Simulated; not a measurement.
MgB2, response to strain

The parent structure is MgB$_{2}$ (space group P6/mmm, No. 191; a = 3.075 Å, c = 3.525 Å; relaxed with 0.1 eV smearing). Axes: x lies along a and z along c of the hexagonal cell.

Strains are applied to the cell and any free atomic positions relax; under biaxial strain the out-of-plane vector relaxes too.

The values are results of PBE/PAW, no spin-orbit coupling, not measurements.

Notes on the quantities. in-plane stress: mean in-plane stress (compression positive).

```tsv
variant	in-plane stress	volume per atom
base	–	9.62 Å³
biaxial strain −2.50 %, plane normal [001], relaxed out of plane	+13.3 GPa	[?]
biaxial strain −2.00 %, plane normal [001], relaxed out of plane	+10.4 GPa	9.29 Å³
biaxial strain −1.00 %, plane normal [001], relaxed out of plane	+5.0 GPa	9.45 Å³
biaxial strain −0.50 %, plane normal [001], relaxed out of plane	+2.4 GPa	9.54 Å³
biaxial strain +1.00 %, plane normal [001], relaxed out of plane	-4.5 GPa	[?]
biaxial strain +1.50 %, plane normal [001], relaxed out of plane	-6.7 GPa	9.87 Å³
biaxial strain +2.00 %, plane normal [001], relaxed out of plane	-8.7 GPa	9.96 Å³
biaxial strain +2.50 %, plane normal [001], relaxed out of plane	[?]	10.04 Å³
biaxial strain +3.00 %, plane normal [001], relaxed out of plane	-12.5 GPa	10.12 Å³
```

Q: Complete the table.

A: 
- biaxial strain −2.50 %, plane normal [001], relaxed out of plane, volume per atom: 9.20 Å³
- biaxial strain +1.00 %, plane normal [001], relaxed out of plane, volume per atom: 9.79 Å³
- biaxial strain +2.50 %, plane normal [001], relaxed out of plane, in-plane stress: -10.6 GPa

No phonon test of stability was made. The final runs are not spin-polarised.
